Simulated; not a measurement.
The parent structure is Zn in the hcp (Mg type) structure (space group P6_3/mmc, No. 194).

```
CELL_PARAMETERS angstrom
      2.64679     0.00000     0.00000
     -1.32339     2.29218     0.00000
      0.00000     0.00000     4.67938
ATOMIC_POSITIONS crystal
  Zn 0.33333 0.66667 0.75000
  Zn 0.66667 0.33333 0.25000
```

The other end (x = 1) is Hg in the hcp (Mg type) structure (space group P6_3/mmc, No. 194; a model cell, its experimental status unchecked): 28.02 Å³/atom, gap zero; this end may not be an ambient phase.

Level of theory: plane-wave PAW DFT at the r2SCAN level (unnamed code 500 eV), no spin-orbit coupling.

The change: a fraction x = 0.125 of the Zn sites is given to Hg, ordered in a cell of 8 atoms (starting symmetry Pmm2) and fully relaxed.

Tabulated Pauling electronegativity and covalent radius: Zn 1.65, 1.22 Å; Hg 2.00, 1.32 Å.

Starting cell:

```yaml
crystal:
  lattice:
    - [0.00000, -4.76328, 0.00000]
    - [0.00000, 0.00000, -4.86200]
    - [5.50016, 0.00000, 0.00000]
  atoms:
    - { symbol: Zn, position: [0.66667, 0.25000, 0.00000] }
    - { symbol: Hg, position: [0.66667, 0.25000, 0.50000] }
    - { symbol: Zn, position: [0.16667, 0.25000, 0.25000] }
    - { symbol: Zn, position: [0.16667, 0.25000, 0.75000] }
    - { symbol: Zn, position: [0.83333, 0.75000, 0.25000] }
    - { symbol: Zn, position: [0.83333, 0.75000, 0.75000] }
    - { symbol: Zn, position: [0.33333, 0.75000, 0.50000] }
    - { symbol: Zn, position: [0.33333, 0.75000, 0.00000] }
```

### Question
Predict the new mixing energy and deviation of the volume from the linear.

### Answer
The mixing energy comes out as +0.06 eV/atom (to 0.01 eV only: unlike meshes or grids) (against an end that may be hypothetical); the deviation of the volume from the linear (Vegard-type) interpolation amounts to +0.2 %.

Each cell is one ordered arrangement of few atoms, which overstates ordering effects compared with a random alloy. Spin-orbit coupling, missing from the scalar runs, can matter with Hg. Whether these cells are dynamically stable was not tested.
